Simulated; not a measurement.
Start from NbN in the rock salt structure (space group Fm-3m, No. 225; a = 4.422 Å; relaxed with 0.1 eV smearing).

Modification: an isotropic linear strain of −0.67 %, atoms relaxed at fixed cell.

Levels (PAW): PBE (420 eV, without spin-orbit coupling); r2SCAN (500 eV, spin-orbit coupling left out).

The geometry is relaxed with PBE.

```
Item            Value
------------  -------
PBE pressure  6.5 GPa
```

With r2SCAN at the same geometry, the pressure shrinks by 2.04 GPa to 4.4 GPa.

Single points use the geometry relaxed with PBE. Their cutoffs differ, which shifts pressures a little. Stability against distortions was not tested. All final runs are without spin polarisation.
